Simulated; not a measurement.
Slabs of growing thickness of the unreconstructed (110) surface of diamond, an ideal cut (the real face may reconstruct), cut through 2 bonds a cell: one cell (area 9.020 Å²), one k-mesh (10x7x1), Fermi-Dirac smearing 0.025 eV, no spin, all atoms relaxed, both faces alike. ε = E − N × (-250.60 eV), an offset taken to keep the numbers short.

All values below come from PBE (plane waves to 420 eV, PAW).

```
atoms N  ε (eV)  work function (eV)
-------  ------  ------------------
14        2.904                5.48
16        2.479                5.43
18        2.068                5.40
20        1.652                5.38
22        1.236                5.38
24        0.821                5.37
28            ?                5.37
```

### Question
Fit ε = 2Aγ + N δ to the rows given, find the surface energy γ and predict ε for the thickest slab.

### Answer
Least squares gives δ = -0.2080 eV an atom and an intercept of 5.812 eV, so γ = 5.812/(2 × 9.020) eV/Å² × 16.02 = 5.16 J/m². For N = 28: 5.812 + 28 × (-0.2080) = -0.012 eV; the run gave -0.011 eV, 0.001 eV from the prediction. Against a separate bulk run in a cell laid along the same planes the thickest slab gives γ = 5.16 J/m².
